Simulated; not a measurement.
Terminations of the (0001) surface of hcp Zr, measured from the surface 'a layer of Cu in place of the second plane'. Atoms come from or go to: Cu: fcc Cu, Fe: bcc Fe, ferromagnetic, Ga: alpha gallium, Hf: hcp Hf, Ir: fcc Ir, Mg: hcp Mg, Ni: fcc Ni, ferromagnetic, Os: hcp Os, Re: hcp Re, V: bcc V, W: bcc W, Y: hcp Y, Zr: hcp Zr. ΔE is the energy of forming the row's surface from that one (negative: more stable at these reservoirs); the vacuum level's shift is aligned on the shared bottom. No zero-point or thermal terms. These are constructed structures in small cells; real faces may alloy, dewet or reconstruct in larger ones, and not all known structures of the face are among them. Slabs of about 12 Å with all that they carry, Fermi-Dirac smearing of 0.1 eV. Bottom of the slabs: a bare face, its two planes held. Relaxed from the named starts with such symmetry as they have, on meshes of like density; energies extrapolated to zero smearing; no spin-orbit coupling, no U. Spin-polarised runs, if any, are marked in brackets, and their order is one that fits the cell; the others ran without spin. A dash marks a value that is undefined for that row (no clear gap, or no work function of a gapped slab) or was not read reliably on its mesh.

These are PBE (plane waves to 420 eV, PAW) values and carry that method's errors.

```csv
surface,atoms added per 1x1,ΔE per 1x1 (eV),shift of the vacuum level (eV),work function (eV)
a pseudomorphic layer of Ga in the host's stacking,"-1 Cu, +1 Ga, +1 Zr",-1.18,0.50,4.58
a pseudomorphic layer of Ir in the host's stacking,"-1 Cu, +1 Ir, +1 Zr",-0.73,0.25,4.33
a layer of Mg in place of the second plane,"-1 Cu, +1 Mg",___,-0.04,4.04
a layer of Re in place of the second plane,"-1 Cu, +1 Re",-0.08,-0.16,3.94
"a pseudomorphic layer of V in the host's stacking [spin, 2.3 μB a cell]","-1 Cu, +1 V, +1 Zr",0.37,-0.57,3.53
"a layer of Ni in place of the second plane [spin, 0.5 μB a cell]","-1 Cu, +1 Ni",-0.64,-0.08,4.01
a layer of Y in place of the second plane,"-1 Cu, +1 Y",___,0.12,4.20
a layer of Os in place of the second plane,"-1 Cu, +1 Os",-0.38,-0.20,3.90
a pseudomorphic layer of W in the host's stacking,"-1 Cu, +1 W, +1 Zr",___,0.21,4.30
a pseudomorphic layer of Hf in the host's stacking,"-1 Cu, +1 Hf, +1 Zr",-0.44,0.16,4.25
one row in 2 of the top plane missing,"-1 Cu, +0.5 Zr",-0.21,-0.78,3.31
"a pseudomorphic layer of Fe in the host's stacking [spin, 2.3 μB a cell]","-1 Cu, +1 Fe, +1 Zr",0.26,-0.24,3.85
```

Problem. Some entries are withheld; supply them.

Solution. 
- a layer of Mg in place of the second plane, ΔE per 1x1 (eV): -0.15
- a layer of Y in place of the second plane, ΔE per 1x1 (eV): -0.11
- a pseudomorphic layer of W in the host's stacking, ΔE per 1x1 (eV): 1.39
